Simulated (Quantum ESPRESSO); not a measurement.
Output of a Quantum ESPRESSO run (abridged):

```
     Message from routine setup:
     using ibrav=0 with symmetry is DISCOURAGED, use correct ibrav instead
     G-vector sticks info
     --------------------
     sticks:   dense  smooth     PW     G-vecs:    dense   smooth      PW
     Sum        1663    1663    499                37107    37107    5795

     bravais-lattice index     =            0
     lattice parameter (alat)  =       8.9748  a.u.
     unit-cell volume          =     422.2547 (a.u.)^3
     number of atoms/cell      =            8
     number of atomic types    =            2
     number of electrons       =        30.00
     number of Kohn-Sham states=           19
     kinetic-energy cutoff     =      75.0000  Ry
     charge density cutoff     =     300.0000  Ry
     scf convergence threshold =      1.0E-10
     mixing beta               =       0.7000
     number of iterations used =            8  plain     mixing
     Exchange-correlation= PBESOL
                           (   1   4  10   8   0   0   0)

     crystal axes: (cart. coord. in units of alat)
               a(1) = (   1.000000   0.000000   0.000000 )
               a(2) = (  -0.500000   0.866025   0.000000 )
               a(3) = (   0.000000   0.000000   0.674476 )

     reciprocal axes: (cart. coord. in units 2 pi/alat)
               b(1) = (  1.000000  0.577350 -0.000000 )
               b(2) = (  0.000000  1.154701  0.000000 )
               b(3) = (  0.000000 -0.000000  1.482632 )

     ./Hf.upf
     Pseudo is Norm-conserving + core correction, Zval = 12.0
     Using radial grid of 1656 points,  8 beta functions with:

     ./H.upf
     Pseudo is Norm-conserving, Zval =  1.0
     Using radial grid of 1180 points,  3 beta functions with:

     atomic species   valence    mass     pseudopotential
     Hf               12.00   178.49000     Hf( 1.00)
     H                 1.00     1.00800     H ( 1.00)

     24 Sym. Ops., with inversion, found (12 have fractional translation)

   Cartesian axes

     site n.     atom                  positions (alat units)
         1        Hf     tau(   1) = (   0.5000000   0.2886751   0.1686191  )
         2        Hf     tau(   2) = (  -0.0000000   0.5773503   0.5058572  )
         3        H      tau(   3) = (   0.2715375   0.1567722   0.5058572  )
         4        H      tau(   4) = (   0.2284625   0.7092532   0.1686191  )
         5        H      tau(   5) = (   0.0000000   0.3135445   0.1686191  )
         6        H      tau(   6) = (   0.5000000   0.5524809   0.5058572  )
         7        H      tau(   7) = (   0.7284625   0.1567722   0.5058572  )
         8        H      tau(   8) = (  -0.2284625   0.7092532   0.1686191  )

     number of k points=    60  Fermi-Dirac smearing, width (Ry)=  0.0073
                       cart. coord. in units 2pi/alat
        k(    1) = (   0.0000000   0.0000000   0.0000000), wk =   0.0031250
        k(    2) = (   0.0000000   0.0000000   0.1482632), wk =   0.0062500
        k(    3) = (   0.0000000   0.0000000   0.2965263), wk =   0.0062500
   [... 57 lines left out ...]

     Dense  grid:    37107 G-vectors     FFT dimensions: (  50,  50,  36)

     Initial potential from superposition of free atoms

     starting charge      29.9966, renormalised to      30.0000

     Self-consistent Calculation

     iteration #  1     ecut=    75.00 Ry     beta= 0.70
     Davidson diagonalization with overlap
     ethr =  1.00E-02,  avg # of iterations =  2.2

     Threshold (ethr) on eigenvalues was too large:
     Diagonalizing with lowered threshold

     Davidson diagonalization with overlap
     ethr =  7.83E-04,  avg # of iterations =  1.3

     total energy              =    -232.55228690 Ry
     estimated scf accuracy    <       0.24017633 Ry

     iteration #  2     ecut=    75.00 Ry     beta= 0.70
     Davidson diagonalization with overlap
     ethr =  8.01E-04,  avg # of iterations =  2.0

     total energy              =    -232.58950949 Ry
     estimated scf accuracy    <       0.00818668 Ry

     iteration #  3     ecut=    75.00 Ry     beta= 0.70
     Davidson diagonalization with overlap
     ethr =  2.73E-05,  avg # of iterations =  5.9

     total energy              =    -232.59205583 Ry
     estimated scf accuracy    <       0.00022311 Ry

   [... 4 blocks of this kind left out ...]

     iteration #  8     ecut=    75.00 Ry     beta= 0.70
     Davidson diagonalization with overlap
     ethr =  1.33E-11,  avg # of iterations =  3.1

     total energy              =    -232.59220384 Ry
     estimated scf accuracy    <          1.1E-10 Ry

     iteration #  9     ecut=    75.00 Ry     beta= 0.70
     Davidson diagonalization with overlap
     ethr =  3.73E-13,  avg # of iterations =  4.2

     End of self-consistent calculation

          k = 0.0000 0.0000 0.0000 (  4625 PWs)   bands (ev):

   -50.8641 -50.8018 -19.7484 -19.7484 -19.4759 -19.3486 -19.3486 -19.2463
     0.3087   4.9073   5.8888   5.8888   8.8447   8.8447  11.0339  12.7173
    12.7173  14.3003  14.3003

          k = 0.0000 0.0000 0.1483 (  4619 PWs)   bands (ev):

   -50.8607 -50.8014 -19.7333 -19.7333 -19.5168 -19.3526 -19.3526 -19.3002
     0.5271   5.0974   5.8440   5.8440   8.5024   8.5024  11.3015  12.7303
    12.7303  14.3105  14.3105

   [... 58 blocks of this kind left out ...]

     the Fermi energy is    11.5676 ev

!    total energy              =    -232.59220384 Ry
     estimated scf accuracy    <          8.9E-12 Ry
     smearing contrib. (-TS)   =      -0.00487057 Ry
     internal energy E=F+TS    =    -232.58733326 Ry

     The total energy is F=E-TS. E is the sum of the following terms:
     one-electron contribution =     -58.95378653 Ry
     hartree contribution      =      37.77898336 Ry
     xc contribution           =     -60.92606117 Ry
     ewald contribution        =    -150.48646892 Ry

     convergence has been achieved in   9 iterations

     Forces acting on atoms (cartesian axes, Ry/au):

     atom    1 type  1   force =     0.00000000    0.00000000    0.00000000
     atom    2 type  1   force =     0.00000000    0.00000000   -0.00000000
     atom    3 type  2   force =    -0.00162048   -0.00093559    0.00000000
     atom    4 type  2   force =     0.00162048    0.00093559   -0.00000000
     atom    5 type  2   force =     0.00000000   -0.00187117   -0.00000000
     atom    6 type  2   force =    -0.00000000    0.00187117    0.00000000
     atom    7 type  2   force =     0.00162048   -0.00093559   -0.00000000
     atom    8 type  2   force =    -0.00162048    0.00093559    0.00000000

     Total force =     0.004583     Total SCF correction =     0.000001

          total   stress  (Ry/bohr**3)                   (kbar)     P=      -27.41
  -0.00021489   0.00000000   0.00000000          -31.61        0.00        0.00
   0.00000000  -0.00021489   0.00000000            0.00      -31.61        0.00
   0.00000000   0.00000000  -0.00012921            0.00        0.00      -19.01

   JOB DONE.
```

Question: Write an input that gives this output.

Answer: Other spellings and defaults could give the same log, and not every line can be read from it. The input that was run (DFT, PBEsol, plane waves, PseudoDojo standard norm-conserving (PBESOL) pseudopotentials):

```fortran
&CONTROL
  calculation = 'scf',
  prefix = 'pwscf',
  outdir = './tmp',
  pseudo_dir = './',
  tprnfor = .true.,
  tstress = .true.,
/
&SYSTEM
  ibrav = 0,
  nat = 8,
  ntyp = 2,
  ecutwfc = 75,
  occupations = 'smearing',
  smearing = 'fd',
  degauss = 0.0073499,
/
&ELECTRONS
  conv_thr = 1.0d-10,
/
ATOMIC_SPECIES
Hf   178.4900  Hf.upf
H      1.0080  H.upf
CELL_PARAMETERS {angstrom}
   4.7492697290     0.0000000000     0.0000000000
  -2.3746348645     4.1129882347     0.0000000000
   0.0000000000     0.0000000000     3.2032700000
ATOMIC_POSITIONS {crystal}
Hf    0.6666666667    0.3333333333    0.2500000000
Hf    0.3333333333    0.6666666667    0.7500000000
H     0.3620500000    0.1810250000    0.7500000000
H     0.6379500000    0.8189750000    0.2500000000
H     0.1810250000    0.3620500000    0.2500000000
H     0.8189750000    0.6379500000    0.7500000000
H     0.8189750000    0.1810250000    0.7500000000
H     0.1810250000    0.8189750000    0.2500000000
K_POINTS {automatic}
8 8 10  0 0 0
```

The starting cell comes from a database of computed structures (which also holds hypothetical and non-ambient phases and stackings), without a prior relaxation at this level.
